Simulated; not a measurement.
Consider CaSe in the rock salt structure (space group Fm-3m, No. 225).

```yaml
crystal:
  lattice:
    - [0.00000, 2.97897, 2.97897]
    - [2.97897, 0.00000, 2.97897]
    - [2.97897, 2.97897, 0.00000]
  atoms:
    - { symbol: Ca, position: [0.00000, 0.00000, 0.00000] }
    - { symbol: Se, position: [0.50000, 0.50000, 0.50000] }
```

All numbers come from PBE, no spin-orbit coupling.

Base values:

| Property | Result |
|---|---|
| Smallest direct gap | 3.00 eV |
| Shortest interatomic distance | 2.979 Å |

Now apply this change: cell and atoms relaxed at a pressure of 1.5 GPa.

**Question.** Estimate the mean gap deformation potential ΔEg/Δln V over this change, where Eg is the fundamental gap, which is indirect (Γ to X), not the direct gap listed above.

**Answer.** The mean deformation potential ΔEg/Δln V of the indirect gap comes out as +2.3 eV: the gap shrinks from 2.08 eV to 2.02 eV under compression.

**Question.** What happens to the smallest direct gap?

**Answer.** The smallest direct gap drops by 0.04 eV (3.00 eV → 2.96 eV).

**Question.** How does this affect the shortest interatomic distance?

**Answer.** The shortest interatomic distance falls by 0.029 Å, from 2.979 Å to 2.950 Å.

Load acts through the strain it causes; cell and atoms are relaxed under it. Semilocal Kohn–Sham gaps tend to fall short of experiment. No phonon test of stability was made.
